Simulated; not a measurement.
Structures of equal composition on the (113) surface of silicon: 1 pair of surface atoms bonded, Cl on 3 of 4 dangling bonds, none on a paired Si at depth 0.0 Å; 1 pair of surface atoms bonded, Cl on 3 of 4 dangling bonds, none on a one-bond Si at depth 0.4 Å. The slabs share one bottom face, and each structure is named by its start. These are constructed structures in small cells; real faces may alloy, dewet or reconstruct in larger ones, and not all known structures of the face are among them. Slabs of about 17 Å in 2x1 cells (moments and counts of bonds are per 2x1 cell), Fermi-Dirac smearing of 0.025 eV. Bottom of the slabs: built like the top, H on every dangling bond, free. Relaxed from the named starts with such symmetry as they have, on meshes of like density; energies extrapolated to zero smearing; spin only where a row says so; no spin-orbit coupling, no U. Brackets mark spin-polarised runs, whose order is one that fits the cell. Where a second, spin-polarised start was run, the lower counts.

Calculation: PBE (plane waves to 420 eV, PAW).

**Question.** Order them by energy per 1x1 cell (lowest first) at the level PBE.

**Answer.** 1 pair of surface atoms bonded, Cl on 3 of 4 dangling bonds, none on a one-bond Si at depth 0.4 Å (0.000 eV [spin, 1.0 μB a cell], gap 0.57 eV on the mesh), 1 pair of surface atoms bonded, Cl on 3 of 4 dangling bonds, none on a paired Si at depth 0.0 Å (0.011 eV [spin, 1.0 μB a cell], gap 0.33 eV on the mesh)
